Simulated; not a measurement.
HfC: response to strain

Base system: HfC in the rock salt structure (space group Fm-3m, No. 225; a = 4.651 Å; relaxed with 0.1 eV smearing). Axes: x, y, z lie along the cube axes.

Strains are applied to the cell and any free atomic positions relax; under biaxial strain the out-of-plane vector relaxes too.

Computed with DFT with PBE, PAW potentials and a 420 eV plane-wave cutoff, no SOC.

Candidates:
(a) biaxial strain −2.50 %, plane normal [001], relaxed out of plane
(b) biaxial strain −0.50 %, plane normal [001], relaxed out of plane
(c) biaxial strain −1.50 %, plane normal [001], relaxed out of plane
(d) biaxial strain +0.50 %, plane normal [001], relaxed out of plane

Notes on the quantities. in-plane stress: mean in-plane stress (compression positive).

Order them by in-plane stress, lowest first.

(d) biaxial strain +0.50 %, plane normal [001], relaxed out of plane (-2.7 GPa), (b) biaxial strain −0.50 %, plane normal [001], relaxed out of plane (+2.9 GPa), (c) biaxial strain −1.50 %, plane normal [001], relaxed out of plane (+9.2 GPa), (a) biaxial strain −2.50 %, plane normal [001], relaxed out of plane (+16.2 GPa)

Stability against distortions was not tested. All final runs are without spin polarisation.
